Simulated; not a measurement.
# A computed series for La2O3: carrier doping

Base system: La₂O₃ (space group P-3m1, No. 164; a = 3.9404 Å, c = 6.1883 Å).

Carriers are added at fixed cell with a uniform background; the Fermi–Dirac width is that of 300 K.

All numbers come from PBE, no SOC, earlier PAW set.

Candidates:
(a) electrons 5.0×10^21 cm⁻³
(b) electrons 2.0×10^21 cm⁻³
(c) holes 7.0×10^21 cm⁻³

Base values:

```
Property                       Result
----------------------------  -------
Gap between the host's bands  3.83 eV
```

Problem. Order them by gap between the host's bands, highest first.

Solution. (c) holes 7.0×10^21 cm⁻³ (4.17 eV), (b) electrons 2.0×10^21 cm⁻³ (3.84 eV), (a) electrons 5.0×10^21 cm⁻³ (3.80 eV)

Carriers are added with a uniform compensating background; total energy and stress of such cells depend on the potential's zero and are not compared; many-body gap narrowing is missing at this level. All runs are without spin polarisation, though dense holes in flat O 2p bands can become magnetic; neither this nor stability against distortions was tested.
